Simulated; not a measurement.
```yaml
crystal:
  lattice:
    - [3.21845, 0.00005, -0.02166]
    - [1.60945, 2.78678, 0.04893]
    - [0.55977, 0.31177, 36.61662]
  atoms:
    - { symbol: Ga, position: [0.54809, 0.80898, 0.03509] }
    - { symbol: Ga, position: [0.22211, 0.44734, 0.10630] }
    - { symbol: N, position: [0.55352, 0.78776, 0.08862] }
    - { symbol: N, position: [0.22844, 0.42535, 0.15999] }
    - { symbol: Ga, position: [0.56368, 0.75146, 0.17813] }
    - { symbol: Ga, position: [0.23811, 0.38912, 0.24982] }
    - { symbol: N, position: [0.56958, 0.72968, 0.23171] }
    - { symbol: N, position: [0.24365, 0.36740, 0.30341] }
    - { symbol: Ga, position: [0.57883, 0.69349, 0.32152] }
    - { symbol: Ga, position: [0.25111, 0.32636, 0.39316] }
    - { symbol: N, position: [0.58441, 0.66912, 0.37515] }
    - { symbol: N, position: [0.32558, 0.34274, 0.44540] }
    - { symbol: Si, position: [0.49577, 0.01180, 0.55718] }
    - { symbol: Si, position: [0.51151, 0.94887, 0.69451] }
    - { symbol: Si, position: [0.83853, 0.30918, 0.62595] }
    - { symbol: Si, position: [0.19155, 0.68386, 0.48820] }
    - { symbol: C, position: [0.50367, 0.98197, 0.60954] }
    - { symbol: C, position: [0.51733, 0.02358, 0.47482] }
    - { symbol: C, position: [0.84323, 0.28859, 0.67841] }
    - { symbol: C, position: [0.16070, 0.68250, 0.54131] }
    - { symbol: Si, position: [0.52522, 0.89401, 0.83180] }
    - { symbol: Si, position: [0.53938, 0.83888, 0.96926] }
    - { symbol: Si, position: [0.86533, 0.20004, 0.90060] }
    - { symbol: Si, position: [0.18487, 0.58813, 0.76324] }
    - { symbol: C, position: [0.53023, 0.87334, 0.88413] }
    - { symbol: C, position: [0.51653, 0.92801, 0.74681] }
    - { symbol: C, position: [0.87110, 0.17854, 0.95329] }
    - { symbol: C, position: [0.19024, 0.56706, 0.81569] }
```

The first 12 atoms are the substrate (GaN-wz), the rest the film (SiC-4H).

Methods: PBE (plane waves to 420 eV, PAW); HSE06 (plane waves to 420 eV, PAW). Geometries and values that name no level are of the first. Scalar-relativistic, without spin–orbit coupling; PBE gaps are too small against experiment. Its k-point mesh 8×8×1, Fermi–Dirac width 0.05 eV. HSE06 ran on meshes of its own (7×7×4, 6×6×2); its edges and gaps are taken over the mesh and over extra points off it, mostly where PBE has its edges.

**Question.** Describe the bonding at the interfaces and give the band alignment.

**Answer.** A periodic stack without vacuum, 4H silicon carbide (0 0 1) on wurtzite GaN (0 0 1) (film strained to the substrate, started from cuts of the bulks and a machine-learned relaxation; metallic at this level, with no gap by band count; slabs Ga6N6 and Si8C8, both on their formulas): substrate slab Ga6N6, film Si8C8, surface cells [[0, -1], [1, 0]] and [[0, 1], [-1, 0]], film strained by +4.0 and +4.0 %, outermost planes Ga/N and C/Si as cut, which need not be the usual terminations.
The interface area is 9.0 Å² and the period comes out as 36.60 Å. The heights between the nearest atoms of the two slabs at the two interfaces is 1.08 and 2.41 Å and the Ga–Si contacts across the interfaces within 1.22 times the sum of covalent radii is 1, mean 2.41 Å. The N–Si contacts across the interfaces within 1.22 times the sum of covalent radii comes out as 1, mean 1.86 Å. The C–N contacts across the interfaces within 1.22 times the sum of covalent radii comes out as 1, mean 1.38 Å. The PBE gap of the stack on the mesh, by band count comes out as none or nearly none, so that the stack is metallic at this level. The two interfaces comes out as unlike, so that offsets are their mean. The Fermi level over the substrate's valence edge (PBE) is +1.56 eV, the valence offset, film less substrate (PBE, at the middle of a substrate layer that carries a field) is +0.47 eV and the conduction offset (PBE, at the middle of a substrate layer that carries a field) is +0.64 eV. The valence offset, film less substrate (HSE06 edges on the PBE line-up, at the middle of a substrate layer that carries a field) comes out as +0.70 eV and the conduction offset (HSE06 edges on the PBE line-up, at the middle of a substrate layer that carries a field) is +0.54 eV. The spin-polarised check at this geometry comes out as falls back to no moment, the slope of the mean potential energy in the substrate is +5.9 MV/cm × e and the levels of the stack inside the substrate's PBE gap at the listed points (of the film's bands or of the interfaces) comes out as 9.
